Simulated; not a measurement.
The reference is AlAs in the wurtzite structure (space group P6_3mc, No. 186; a = 4.003 Å, c = 6.581 Å; a model cell, its experimental status unchecked).

The other end (x = 1) is GaAs in the wurtzite structure (space group P6_3mc, No. 186; a model cell, its experimental status unchecked): 22.64 Å³/atom, gap 0.43 eV; this end may not be an ambient phase.

Level of theory: plane-wave PAW DFT at the PBEsol level (unnamed code 420 eV), spin-orbit coupling left out.

Before the change:

```
Property                              Value
---------------------  --------------------
Valence-band top at Γ  0.00, 0.00, -0.13 eV
Volume per atom                    22.84 Å³
Band gap                            1.64 eV
```

Modification: a fraction x = 0.25 of the Al sites is given to Ga, ordered in a cell of 8 atoms (starting symmetry P3m1) and fully relaxed.

Tabulated Pauling electronegativity and covalent radius: Al 1.61, 1.21 Å; Ga 1.81, 1.22 Å.

Starting cell:

```
CELL_PARAMETERS angstrom
     -2.00030    -3.46462     0.00000
     -2.00030     3.46462     0.00000
      0.00000     0.00000   -13.15213
ATOMIC_POSITIONS crystal
  Al 0.33333 0.66667 0.50008
  Al 0.33333 0.66667 0.00008
  Al 0.66667 0.33333 0.75008
  Ga 0.66667 0.33333 0.25008
  As 0.33333 0.66667 0.68732
  As 0.33333 0.66667 0.18732
  As 0.66667 0.33333 0.93732
  As 0.66667 0.33333 0.43732
```

Problem. What does the calculation give for the valence-band top at Γ, mean first-shell distances, electron mass, volume per atom and band gap after the change?

Solution. The valence-band top at Γ (three highest levels, from the VBM) changes from 0.00, 0.00, -0.13 eV to 0.00, 0.00, -0.18 eV; the mean first-shell distances is Al–As 2.456 Å (end compound: three bonds of 2.455 Å and one of 2.464 Å), Ga–As 2.455 Å (end compound: three bonds of 2.447 Å and one of 2.459 Å); the electron mass amounts to 0.17 mₑ along c, 0.080 mₑ across (at Γ); the volume per atom falls by 0.042 Å³, from 22.84 Å³ to 22.79 Å³; the band gap drops by 0.57 eV (1.64 eV → 1.07 eV).

These are small ordered cells, not random alloys; other orderings at the same x differ. Masses are band curvatures over ±0.01 Å⁻¹ around the edge. Whether these cells are dynamically stable was not tested. This is not the structure that AlAs has at room temperature and ambient pressure. This is not the structure that GaAs has at room temperature and ambient pressure.
